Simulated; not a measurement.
The structure below was relaxed with PBE, PAW, 420 eV (scalar-relativistic without spin-orbit coupling).

```yaml
crystal:
  lattice:
    - [4.64502, 0.00000, 0.00000]
    - [0.00000, 4.64502, 0.00000]
    - [0.00000, 0.00000, 4.64502]
  atoms:
    - { symbol: Cl, position: [0.00000, 0.00000, 0.00000] }
    - { symbol: Cu, position: [0.50000, 0.00000, 0.00000] }
    - { symbol: Cu, position: [0.00000, 0.00000, 0.50000] }
    - { symbol: Cu, position: [0.00000, 0.50000, 0.00000] }
```

### Question
Find the space group and the Wyckoff positions.

### Answer
Space group Pm-3m (No. 221); a = b = c = 4.6450 Å, α = β = γ = 90.00°

| atom | site | symmetry | x | y | z |
|---|---|---|---|---|---|
| Cl | 1a | m-3m | 0.0000 | 0.0000 | 0.0000 |
| Cu | 3d | 4/mm.m | 0.0000 | 0.0000 | 0.5000 |

### Question
Describe the coordination.

### Answer
The crystal has 4 atoms in its conventional cell. Conventional cell: a = b = c = 4.6450 Å, α = β = γ = 90.00°. Cl is surrounded by 6 Cu at 2.323 Å (octahedral). Cu sees 2 Cl at 2.323 Å (linear). (Neighbours: up to the widest gap in distance over summed covalent radii, below 1.35, at either atom; cation-cation and far metal-metal contacts left out.)

This Cu3Cl is a hypothetical phase, made from Cu3N by putting Cl in place of N: it was relaxed in the symmetry of its start and not tested for stability. The run was without spin polarisation and without a Hubbard U.
